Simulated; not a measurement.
Start from CaS in the rock salt structure (space group Fm-3m, No. 225).

```yaml
crystal:
  lattice:
    - [0.00000, 2.85601, 2.85601]
    - [2.85601, 0.00000, 2.85601]
    - [2.85601, 2.85601, 0.00000]
  atoms:
    - { symbol: Ca, position: [0.00000, 0.00000, 0.00000] }
    - { symbol: S, position: [0.50000, 0.50000, 0.50000] }
```

Cartesian axes are those of the cell as printed.

All numbers come from PBE, PAW, 420 eV (no SOC).

Before the change:

| Quantity | Result |
|---|---|
| Valence-band top at Γ | 0.00, 0.00, 0.00 eV |
| Band gap | 2.38 eV |

Now apply this change: the cell is compressed by 1.00 % along z with no lateral relaxation; the atoms relax in the strained cell.

### Question
How does this affect the valence-band top at Γ, band gap and energy relative to the base?

### Answer
The valence-band top at Γ (three highest levels, from the VBM) changes from 0.00, 0.00, 0.00 eV to 0.00, -0.01, -0.01 eV; the band gap decreases by 0.03 eV to 2.35 eV; the energy rises by 0.9 meV/atom.

Stability against distortions was not tested.
